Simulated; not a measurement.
# What 3 layers does to Bi2Se3

The reference is Bi$_{2}$Se$_{3}$ in the Bi2Te3 type structure (space group R-3m, No. 166; a = 4.081 Å, c = 27.666 Å (hexagonal axes)).

One thing is altered: a free-standing slab of 3 layers (15 atoms, 5 a layer) is cut normal to the stacking axis, with 15 Å of vacuum and the in-plane cell relaxed.

All numbers come from DFT with PBEsol-D3(BJ), PAW potentials and a 420 eV plane-wave cutoff, scalar-relativistic without spin-orbit coupling. Γ-centred 9×9×1 mesh, Fermi–Dirac width 0.05 eV, for the changed cell.

- Layer's space group (with vacuum) = P-3m1 (No. 164)
- Shortest interatomic distance = 282.8 pm (base 283.5 pm)
- Band gap = 0.32 eV (an upper bound: an edge found on the path is not a true extremum; the changed cell) (base zero)
- Excess energy per area of both faces (slab less bulk energy over the cell's area: twice a surface energy) = 0.7 J/m² (uncertain by up to 0.2 J/m²)
- Thickness between the outermost nuclei = 25.45 Å
- In-plane lattice parameter a = 407.3 pm (base 408.1 pm)

Cost of the whole job for the changed cell (relaxation, final SCF and bands): very roughly 6 core-minutes.

The excess energy carries the mismatch between the slab's and the bulk's meshes. Spin-orbit coupling, missing from the scalar runs, can matter with Bi. Stability against distortions was not tested. All final runs are without spin polarisation. Gaps under 0.05 eV, about the width of the smearing, are given as zero. The zero or small gap of Bi2Se3 can change with the level of theory.
